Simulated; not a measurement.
How the band gap of CsSnBr3 (Pm-3m, No. 221, 5 atoms in the cell; start mp-27214) moves with the method

No measured value is used here.

Unless a cell is named, each level is at its own relaxed cell (LDA 36.37, PBEsol 38.33, HSE06 40.43 Å³/atom).

Put these levels in order of the band gap that they give for CsSnBr3 (Pm-3m, No. 221, 5 atoms in the cell; start mp-27214), smallest first: HSE06, LDA, PBE0, PBEsol, dielectric-dependent PBEsol hybrid.

LDA (0.00 eV), PBEsol (0.22 eV), dielectric-dependent PBEsol hybrid (0.67 eV), HSE06 (1.02 eV), PBE0 (1.28 eV)

Computed values are for a static lattice. Spin–orbit coupling is included only where a level's name says +SOC; with heavier elements it mostly lowers gaps and can invert bands. A gap of zero means that the bands touch or overlap; how far they overlap is not shown.  The dielectric-dependent PBEsol hybrid took an exact-exchange fraction of 0.117 (1/ε∞ as computed). HSE06, LDA: the relaxation could not lower the start's symmetry, so the cell can be a saddle point above a distorted one. Values are at the level's own relaxed cell; PBE0 at the PBEsol cell; dielectric-dependent PBEsol hybrid at the PBEsol cell. Cutoffs and k meshes differ between the levels. The program's density-functional and Hartree–Fock values are scalar-relativistic unless marked +SOC, with PAW data made under PBE.

A start named mp-… is a Materials Project structure, which need not be a measured phase.
